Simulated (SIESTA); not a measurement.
Band structure of Zr2HC (P3m1, 4 atoms in the cell).

```yaml
crystal:
  lattice:
    - [3.34191, 0.00000, 0.00000]
    - [-1.67095, 2.89418, 0.00000]
    - [0.00000, 0.00000, 5.46510]
  atoms:
    - { symbol: Zr, position: [0.00000, 0.00000, 0.76577] }
    - { symbol: Zr, position: [0.33333, 0.66667, 0.23473] }
    - { symbol: H, position: [0.00000, 0.00000, 0.38768] }
    - { symbol: C, position: [0.66667, 0.33333, 0.99582] }
```

Method of the run: GGA PBEsol, numerical atomic orbitals DZP, PseudoDojo PBEsol standard norm-conserving potentials (rewritten from UPF to PSML) (SIESTA).

Settings: XC.functional = GGA; XC.authors = PBEsol; potentials = PseudoDojo PBEsol standard; PAO.BasisSize = DZP; PAO.EnergyShift = 0.01 Ry; MeshCutoff = 300 Ry; kgrid.MonkhorstPack = 13 13 7; OccupationFunction = FD; ElectronicTemperature = 1160.45 K; MaxSCFIterations = 150; SCF.Mixer.Method = Pulay; SCF.Mixer.Weight = 0.25; SCF.Mixer.History = 6; SCF.DM.Tolerance = 1.0E-04.

The starting cell comes from a database of computed structures (which also holds hypothetical and non-ambient phases and stackings), without a prior relaxation at this level. Values carry the incompleteness of an atom-centred basis.

Levels in eV from the Fermi level, bands 12 to 17:
```csv
point,12,13,14,15,16,17
Γ,-2.34,-2.34,0.85,1.29,1.29,2.00
M,-2.45,-2.43,-1.86,-0.07,3.62,3.77
K,-3.14,-2.27,-1.16,-0.50,3.02,3.34
A,-2.47,-2.47,-0.47,0.82,0.82,3.13
L,-2.47,-2.18,-1.17,-0.14,2.42,2.60
H,-3.22,-2.47,-0.21,0.10,1.60,2.21
```

Bands cross the Fermi level along this path, so the cell is metallic at this level.

Higher empty bands are left out: an atom-centred basis made for the valence describes them poorly.
